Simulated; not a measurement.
Pressure series in Ge2Sb2Te5

The reference is Ge2Sb2Te5 (space group Cm, No. 8; a = 13.363 Å, b = 5.999 Å, c = 9.432 Å, α = 90.00°, β = 134.61°, γ = 90.00°; a cell from a computed database, its experimental status unchecked).

Cell and atoms are relaxed at each pressure.

Method: PBEsol (plane waves to 420 eV, PAW, without spin-orbit coupling).

Notes on the quantities. enthalpy: H = E + PV relative to the base's energy.

```csv
variant,enthalpy,density,shortest interatomic distance
base,–,6.34 g/cm³,2.746 Å
pressure 0.3 GPa,+0.06 eV/atom,6.39 g/cm³,2.748 Å
pressure 0.7 GPa,+0.13 eV/atom,6.46 g/cm³,2.751 Å
pressure 1.5 GPa,+0.27 eV/atom,?,?
```

Task: Complete the table.

Result: 
- pressure 1.5 GPa, density: 6.58 g/cm³
- pressure 1.5 GPa, shortest interatomic distance: 2.759 Å

Load acts through the strain it causes; cell and atoms are relaxed under it. Whether these cells are dynamically stable was not tested. All final runs are without spin polarisation.

The program is a first-principles code.
